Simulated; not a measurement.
Given:

A slab with vacuum along the third vector:

```xyz
50
Lattice="5.6711 0.0000 0.0000 -1.4463 5.9728 0.0000 0.0000 0.0000 30.0000" Properties=species:S:1:pos:R:3 pbc="T T T"
Al     4.0774     0.4966     8.3754
O     -0.0759     1.1893     8.3082
O      2.6769     1.5069     8.2779
Al     2.7316     3.0639     9.1696
O      0.0282     4.9320     9.2114
O      2.6955     4.8847     9.1952
Al     1.1179     0.6679     9.5326
O      1.3855     2.5591    10.2412
O      4.0245     2.7822    10.3463
Al    -0.0804     3.6521    10.3537
Al     2.7671     5.4821    11.0011
O      0.0947     0.3264    11.1351
O      2.7538     0.5153    11.2458
Al     2.8789     2.3323    11.8043
O      0.0078     4.1224    12.0912
O      2.7098     4.1779    12.1843
Al    -0.1295     5.9339    12.5381
O      1.4926     1.8381    13.0686
O      4.0749     2.0077    13.1744
Al    -0.0251     2.8146    13.2813
Al     2.7949     4.7998    13.8525
O     -1.3006     5.5917    13.9938
O      1.2701     5.7496    14.0797
Al     2.8884     1.6539    14.5980
O      0.0395     3.3924    14.9606
O      2.7391     3.4850    15.0394
Al    -0.1098     5.2235    15.4020
O      1.5084     1.1279    15.9203
O      4.0792     1.2858    16.0062
Al    -0.0163     2.0776    16.1475
Al     2.8036     4.0628    16.7187
O      4.3748     4.8697    16.8256
O      1.2860     5.0394    16.9314
Al     2.9080     0.9436    17.4619
O      0.0688     2.6996    17.8157
O      2.7707     2.7551    17.9088
Al    -0.1003     4.5451    18.1957
O      1.4711     0.3893    18.7542
O      4.1301     0.5783    18.8649
Al     0.0115     1.3954    18.9989
Al     2.8590     3.2253    19.6463
O      4.4253     4.0953    19.6537
O      1.3931     4.3183    19.7588
Al     3.1069     0.2368    20.4674
O      0.0831     1.9927    20.8048
O      2.7503     1.9455    20.7886
Al     0.0470     3.8136    20.8304
O      0.1017     5.3705    21.7221
O      2.8545     5.6881    21.6918
Al     0.1475     0.4081    21.6246
```

Set-up: 50 atoms, Al20O30, 13.7 Å thick at the start; mesh 5x5x1; 0.025 eV smearing; dipole correction on; all atoms relaxed; symmetry of the start imposed; no spin, no spin-orbit, no U.

### Question
Predict the gap of the slab on its k-mesh from PBE.

### Answer
2.69 eV

### Question
Give the surface energy (mean of both faces) at the level PBE.

### Answer
134 meV/Å^2

### Question
What highest filled level below the top vacuum level does PBE give?

### Answer
5.46 eV

### Question
What is the computed ionisation potential (bulk valence edge below the top vacuum level) (PBE)?

### Answer
5.99 eV
